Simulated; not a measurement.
Functionals compared on a constructed model of the (111) surface of silicon, (√3x√3)R30° Au adatom at T4 (bottom of the slab: 3 F on 3 bottom sites), in the program (plane waves, PAW). The structure was relaxed with PBE; the other rows are single points on it. Cutoff 420 eV (500 eV for r2SCAN).

Set-up: 28 atoms, 13.7 Å thick at the start with caps and adatoms (thin: gaps and levels are the slab's own); mesh 5x5x1; 0.025 eV smearing; dipole correction on; 6 atoms held, the rest relaxed; symmetry of the start imposed; no spin (no spin-polarised run to compare, though such a face may carry moments), no spin-orbit, no U. The slab shows no gap over 0.04 eV on its mesh. In PBE it is, or lies within 0.01 eV a 1x1 cell of, the lowest of the 2 structures of its composition computed so far; subsurface sites and larger cells were not tried. These notes are the PBE run's.

```json
[
 {"functional": "PBE", "work function of the top face (eV)": "4.78", "rough cost of the single point": "–"},
 {"functional": "r2SCAN", "work function of the top face (eV)": "[?]", "rough cost of the single point": "around 3.0 core-minutes (rough)"}
]
```

Task: Complete the blanks.

Result: 
- r2SCAN, work function of the top face (eV): 4.83

The program is a code for electronic structure.
